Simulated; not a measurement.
**HgSe under a change: x(Te) = 0.5, 8 atoms, Pmn2_1**

The reference is HgSe in the zinc blende structure (space group F-43m, No. 216; a = 6.1333 Å).

The other end (x = 1) is TeSe in the zinc blende structure (space group F-43m, No. 216; a hypothetical phase, not in the database extracts checked): 36.47 Å³/atom, gap zero; this end may not be an ambient phase.

One thing is altered: Te replaces 50.0 % of the Hg, ordered in a cell of 8 atoms (starting symmetry Pmn2_1) and fully relaxed.

Level of theory: DFT with PBEsol, PAW potentials and a 420 eV plane-wave cutoff, no SOC. Γ-centred 12×6×7 mesh, Fermi–Dirac width 0.05 eV, for the changed cell.

```tsv
quantity	base	changed	shift
volume per atom	28.84 Å³	27.66 Å³	-1.18 Å³
density	8.05 g/cm³	7.30 g/cm³	-0.75 g/cm³
shortest interatomic distance	2.656 Å	2.572 Å	-0.084 Å
band gap	zero	zero	–
mixing energy (to 0.01 eV only: unlike meshes or grids) (against an end that may be hypothetical)	–	-0.14 eV/atom	–
deviation of the volume from the linear (Vegard-type) interpolation	–	-15.3 %	–
mean first-shell distances	–	Hg–Se 2.752 Å (end compound 2.656 Å), Te–Se 2.890 Å (end compound 2.872 Å)	–
```

Cost of the whole job for the changed cell (relaxation, final SCF and bands): about 22 core-minutes (a rough figure).

These are small ordered cells, not random alloys; other orderings at the same x differ. With Hg present, leaving out spin-orbit coupling can change the band edges. Stability against distortions was not tested. The final runs are not spin-polarised. Under x(Te) = 0.5, 8 atoms, Pmn2_1 the cell changed shape so far that it is another structure. A zero or small gap of HgTeSe2 and HgSe can be the functional's error rather than a property of the material.
